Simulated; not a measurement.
How far to go with the k-point mesh at a smearing width of 0.05 eV: Ge (Imma, 2 atoms in the cell)

```
Ge
1.0
   -2.56677     2.56677     1.39322
    2.56677    -2.56677     1.39322
    2.56677     2.56677    -1.39322
Ge
2
Direct
  0.26794   0.76794   0.50000
  0.50000   0.50000   0.00000
```

Level of theory: PBE (plane waves, PAW).

Base settings: basis.ecutwfc = 420 eV; kpoints.mp_grid.grid = 13 13 13; hamiltonian.xc = pbe; hamiltonian.pseudopotentials = {kind: paw} (the program's default PAW files); scf.occupations.method = fermi_dirac; scf.occupations.width = 0.1 eV.

In this ladder: scf.occupations.width = 0.05 eV.

The second cell is the first with its lattice scaled by 0.98.

Only quantities that move along the ladder and can be compared are tabulated.

The count of work is k-points × plane waves × bands × iterations; it is no time. Core times come from one kind of shared machine, to one figure; runs under 30 s give none.

The starting cell comes from a database of computed structures (which also holds hypothetical and non-ambient phases and stackings), without a prior relaxation at this level. Its lattice was rescaled by up to half a per cent. One atom was moved a little off its site on purpose. In the base run, with a pressure of about 4 GPa the cell is away from its equilibrium volume at this level. The program's pressure includes its estimate of the finite-basis (Pulay) stress.

Steps (kpoints.mp_grid.grid): 5 5 5; 6 6 6; 7 7 7; 8 8 8; 10 10 10; 12 12 12; 15 15 15; 18 18 18; 21 21 21; 26 26 26; 32 32 32.

**Question.** What is the coarsest kpoints.mp_grid.grid that holds the energy of the compressed cell less the first within 2 meV/atom of the last step, with all finer ones?

**Answer.** 8 8 8, at 0.021 of the last step's count of work; the step before is off by 2.5 meV/atom.

**Question.** What is the coarsest kpoints.mp_grid.grid that holds the forces within 0.005 eV/Å of the last step, with all finer ones?

**Answer.** 8 8 8, at 0.021 of the last step's count of work; the step before is off by 0.017 eV/Å.

**Question.** What is the coarsest kpoints.mp_grid.grid that holds the pressure within 0.5 GPa of the last step, with all finer ones?

**Answer.** 6 6 6, at 0.010 of the last step's count of work; the step before is off by 0.76 GPa.

| kpoints.mp_grid.grid | free energy less the last step's (meV/atom) | energy of the compressed cell less the first (meV/atom) | pressure (GPa) | largest difference of a force vector from the last step's (eV/Å) | count of work / last | core time / last (rough) |
|---|---|---|---|---|---|---|
| 5 5 5 | 2.44 | 50.27 | 4.57 | 0.010 | 0.0060 | – |
| 6 6 6 | 6.37 | 43.81 | 3.69 | 0.003 | 0.010 | – |
| 7 7 7 | -19.67 | 41.97 | 3.46 | 0.017 | 0.014 | – |
| 8 8 8 | 9.87 | 44.80 | 3.81 | 0.001 | 0.021 | – |
| 10 10 10 | 0.98 | 44.65 | 3.84 | 0.001 | 0.038 | – |
| 12 12 12 | -1.25 | 44.37 | 3.77 | 0.002 | 0.062 | – |
| 15 15 15 | 0.94 | 44.78 | 3.85 | 0.004 | 0.11 | – |
| 18 18 18 | 0.71 | 44.19 | 3.78 | 0.001 | 0.19 | – |
| 21 21 21 | 0.18 | 44.33 | 3.79 | 0.001 | 0.30 | 0.3 |
| 26 26 26 | 0.19 | 44.62 | 3.83 | 0.000 | 0.55 | 0.6 |
| 32 32 32 | 0.00 | 44.48 | 3.81 | 0.000 | 1.0 | 1 |

The energy difference between the two cells stays within 1 meV/atom of the last step's from 8 8 8 on, the total only from 15 15 15 on: much of the error is common to both cells and cancels.

Keys are those of the program.
